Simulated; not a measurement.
Start from BaO in the rock salt structure (space group Fm-3m, No. 225; a = 5.574 Å).

Modification: cell and atoms relaxed at a pressure of 15 GPa.

Levels (PAW): PBE (420 eV, scalar-relativistic without spin-orbit coupling); r2SCAN (500 eV, scalar-relativistic without spin-orbit coupling); HSE06 (420 eV, no spin-orbit coupling); PBE+SOC (420 eV, noncollinear with spin-orbit coupling).

One geometry, relaxed with PBE, under each level:

```tsv
level	band gap	lowest conduction level above the VBM at special points	electron mass	hole mass	pressure
PBE	1.49 eV	X 1.49 eV; U 3.10 eV; K 3.10 eV; Γ 4.19 eV	1.2 mₑ along k, 0.37 mₑ across (at X)	–	15.00 GPa
r2SCAN	1.81 eV	X 1.81 eV; U 3.45 eV; K 3.45 eV; Γ 4.84 eV	1.2 mₑ along k, 0.36 mₑ across (at X)	0.34 mₑ along k, 2.8 mₑ across (at X)	14.16 GPa
HSE06	?	?	–	–	–
PBE+SOC	1.45 eV	X 1.45 eV; U 3.05 eV; K 3.05 eV; Γ 4.15 eV	1.2 mₑ along k, 0.37 mₑ across (at X)	0.36 mₑ along k, 2.2 mₑ across (at X)	14.97 GPa
```

Give the withheld HSE06 results.


- HSE06, band gap: 2.75 eV
- HSE06, lowest conduction level above the VBM at special points: X 2.75 eV; U 4.43 eV; K 4.43 eV; Γ 5.56 eV

Single points use the geometry relaxed with PBE. Their cutoffs differ, which shifts pressures a little. The hybrid gap comes from the SCF mesh plus the semilocal run's edge points and a few special points and is an upper bound. Differences between runs with and without spin-orbit coupling are approximate. Load acts through the strain it causes; cell and atoms are relaxed under it. Masses are band curvatures over ±0.01 Å⁻¹ around the edge. Along k means along the line from Γ to the band edge. No phonon test of stability was made. Competing high-pressure phases were not computed.
